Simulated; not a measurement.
## Na: response to strain

Base system: Na in the bcc (W type) structure (space group Im-3m, No. 229; a = 4.173 Å; relaxed with 0.1 eV smearing). Axes: x, y, z lie along the cube axes.

Strains are applied to the cell and any free atomic positions relax.

Calculations: PBEsol, PAW, 420 eV (scalar-relativistic without spin-orbit coupling).

Notes on the quantities. energy relative to the base: free energy F; pressure: mean of the normal stresses, compression positive.

```json
[
 {"change": "base", "energy relative to the base": "0 meV/atom", "pressure": "0.0 GPa", "shortest interatomic distance": "6.830 bohr"},
 {"change": "uniaxial strain ε_zz = −3.00 %", "energy relative to the base": "+1.0 meV/atom", "pressure": "0.3 GPa", "shortest interatomic distance": "6.762 bohr"},
 {"change": "uniaxial strain ε_zz = −2.50 %", "energy relative to the base": "+0.7 meV/atom", "pressure": "0.2 GPa", "shortest interatomic distance": "6.774 bohr"},
 {"change": "uniaxial strain ε_zz = −1.50 %", "energy relative to the base": "+0.2 meV/atom", "pressure": "0.1 GPa", "shortest interatomic distance": "6.796 bohr"},
 {"change": "uniaxial strain ε_zz = −0.50 %", "energy relative to the base": "0.0 meV/atom", "pressure": "0.0 GPa", "shortest interatomic distance": "6.819 bohr"},
 {"change": "uniaxial strain ε_zz = +0.50 %", "energy relative to the base": "0.0 meV/atom", "pressure": "0.0 GPa", "shortest interatomic distance": "6.841 bohr"},
 {"change": "uniaxial strain ε_zz = +1.50 %", "energy relative to the base": "+0.2 meV/atom", "pressure": "-0.1 GPa", "shortest interatomic distance": "6.864 bohr"},
 {"change": "uniaxial strain ε_zz = +2.00 %", "energy relative to the base": "+0.4 meV/atom", "pressure": "-0.1 GPa", "shortest interatomic distance": "6.876 bohr"},
 {"change": "uniaxial strain ε_zz = +2.50 %", "energy relative to the base": "+0.6 meV/atom", "pressure": "-0.2 GPa", "shortest interatomic distance": "6.887 bohr"},
 {"change": "uniaxial strain ε_zz = +3.00 %", "energy relative to the base": "+0.9 meV/atom", "pressure": "-0.2 GPa", "shortest interatomic distance": "6.899 bohr"}
]
```

Stability against distortions was not tested.
